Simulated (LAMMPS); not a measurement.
An MD run on a free-standing liquid film of Si, 896 atoms, at 1940 K.

Model: classical MD, pair style meam/spline, file Si_2.meam.spline; code LAMMPS.

- surface tension = 0.49 ± 0.02 N/m
- number density in the middle = 0.0530 Å⁻³
- cost = very roughly 40 core-minutes

Potential: file Si_2.meam.spline of the LAMMPS distribution; its header cites Du, Lenosky, Hennig, Goedecker, Wilkins, Phys Stat Sol, 248, 2050 (2011).

Errors shown are sampling errors alone.

| z (Å) | number density (Å⁻³) |
|---|---|
| -25.05 | 0.0000 |
| -24.04 | 0.0004 |
| -23.04 | 0.0040 |
| -22.04 | 0.0163 |
| -21.04 | 0.0389 |
| -20.04 | 0.0538 |
| -19.04 | 0.0553 |
| -18.03 | 0.0542 |
| -17.03 | 0.0539 |
| -16.03 | 0.0539 |
| -15.03 | 0.0520 |
| -14.03 | 0.0538 |
| -13.02 | 0.0522 |
| -12.02 | 0.0536 |
| -11.02 | 0.0525 |
| -10.02 | 0.0529 |
| -9.020 | 0.0533 |
| -8.010 | 0.0530 |
| -7.010 | 0.0532 |
| -6.010 | 0.0535 |
| -5.010 | 0.0531 |
| -4.010 | 0.0530 |
| -3.010 | 0.0529 |
| -2.000 | 0.0537 |
| -1.000 | 0.0533 |
| 0.000 | 0.0522 |
| 1.000 | 0.0536 |
| 2.000 | 0.0532 |
| 3.010 | 0.0516 |
| 4.010 | 0.0533 |
| 5.010 | 0.0531 |
| 6.010 | 0.0527 |
| 7.010 | 0.0525 |
| 8.010 | 0.0538 |
| 9.020 | 0.0528 |
| 10.02 | 0.0524 |
| 11.02 | 0.0532 |
| 12.02 | 0.0537 |
| 13.02 | 0.0534 |
| 14.03 | 0.0534 |
| 15.03 | 0.0532 |
| 16.03 | 0.0538 |
| 17.03 | 0.0539 |
| 18.03 | 0.0542 |
| 19.04 | 0.0556 |
| 20.04 | 0.0481 |
| 21.04 | 0.0272 |
| 22.04 | 0.0089 |
| 23.04 | 0.0013 |
| 24.04 | 0.0001 |
| 25.05 | 0.0000 |
